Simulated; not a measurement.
Substrate model: C(100) 2x1 dimer surface, 2 rows of 3 dimers, 6 layers, bottom layer H-capped and fixed, every top atom capped by H; cell 10.1 x 7.5 Å; about 4 Å thick over the host's atoms, 24 atoms held. Calculation: PBE-D3(BJ) (plane waves to 420 eV, PAW). k mesh 1 x 2 x 1. Some slab states were started with spin and the others were run without it. A thicker slab, a larger cell or a denser mesh can move such energies by a tenth of an eV or more. No zero-point or entropy terms are included. Each state was relaxed from one prepared geometry.

One SiH3 a cell is brought to C(100)-2x1:H. Relaxed result near the molecule:

```
atom    x (Å)  y (Å)   z (Å)
------  -----  -----  ------
H(30)   3.135  3.144   7.371
H(46)   3.135  5.659   7.371
H(78)   8.162  3.145   7.372
H(79)   5.667  3.144   7.368
H(94)   8.160  5.658   7.372
H(95)   5.667  5.660   7.367
Si(a0)  5.093  4.660  10.054
H(a1)   6.542  4.602   9.692
H(a2)   4.356  3.484   9.499
H(a3)   4.474  5.938   9.588
```

What is the adsorption energy against the free SiH3 and the slab before, and how much of it is dispersion?

-0.22 eV (negative: bound); the D3 term gives -0.22 eV of it, the free SiH3 being spin-polarised. Its closest contacts to the rest of the cell: H(a2)...H(30) 2.48 Å, H(a2)...H(79) 2.52 Å, H(a3)...H(95) 2.54 Å.
